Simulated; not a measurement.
The starting structures come from a database of crystals and need not be the phases stable at ambient conditions.

 Where the default PAW files enter, the runs use the earlier of the program's two default sets.

Evanescent states of CdGeO3 (R-3, not sure to be the ambient phase, 10 atoms a cell, 11.9 Å³ an atom, -8 GPa at this level) along the normal of (001)

These are r2SCAN (plane waves, PAW) values and carry that method's errors.

The gap is the functional's own, uncorrected, and κ follows it; spin-orbit coupling is left out. Mid-gap values are interpolated between the computed energies.

Energies count from the valence-band top; κ is the least over a 12×12 mesh across the current.

```csv
E (eV),κ (1/Å),where
0.06,0.140,Γ
0.17,0.151,Γ
0.28,0.159,Γ
0.39,0.166,Γ
0.49,0.170,Γ
0.60,0.173,Γ
0.71,0.174,Γ
0.82,0.174,Γ
0.94,0.172,Γ
1.04,0.169,Γ
1.16,0.164,Γ
1.26,0.158,Γ
1.38,0.149,Γ
1.49,0.139,Γ
1.59,0.125,Γ
1.71,0.107,Γ
1.81,0.082,Γ
1.93,0.039,Γ
```

Task: How thick must the barrier be to attenuate the transmission by 10^8 when the electrodes' Fermi level lies at 0.94 eV, and what attenuation does that film give at 1.93 eV?

Result: d = 8 ln 10 / (2 × 0.172) = 53.5 Å. At 1.93 eV it gives 8 × 0.039/0.172 = 1.8 decades.
